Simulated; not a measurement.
# GaAs under load (space group Imm2): band-edge transport data

Consider the following.

```yaml
crystal:
  lattice:
    - [0.02436, 2.85635, 2.81237]
    - [2.85635, 0.02436, 2.81237]
    - [2.88071, 2.88071, 0.00000]
  atoms:
    - { symbol: Ga, position: [0.00110, 0.00110, 0.99890] }
    - { symbol: As, position: [0.24890, 0.24890, 0.25110] }
```

These are r2SCAN with spin-orbit coupling, rigid bands (plane waves, PAW) values and carry that method's errors. Condition of this run: uniaxial stress along [110] of -2 GPa (compression positive) (the target of the relaxation). Geometry: cell and atoms relaxed with r2SCAN, then loaded as said.

The band gap is 0.74 eV and the electron conductivity mass (300 K, dilute) comes out as 0.055 (x), 0.055 (y), 0.052 (z) mₑ. The hole conductivity mass (300 K, dilute) comes out as 0.36 (x), 0.36 (y), 0.31 (z) mₑ. The x and y axes are not principal axes under this load: their equal values follow from symmetry, and the hole mass still differs between the load direction and the in-plane direction across it. The effective density of states N_c (300 K) is 3.0e17 cm⁻³. The effective density of states N_v (300 K) comes out as 4.5e18 cm⁻³. The density-of-states mass, electrons is 0.052 mₑ and the density-of-states mass, holes comes out as 0.32 mₑ. The Seebeck coefficient, n-type 1e19 cm⁻³, 300 K is -46 μV/K and the Seebeck coefficient, p-type 1e19 cm⁻³, 300 K comes out as 218 μV/K.

Rigid bands; masses and Seebeck coefficients take one relaxation time τ for all states and one kind of carrier; polarons and phonon drag are left out.
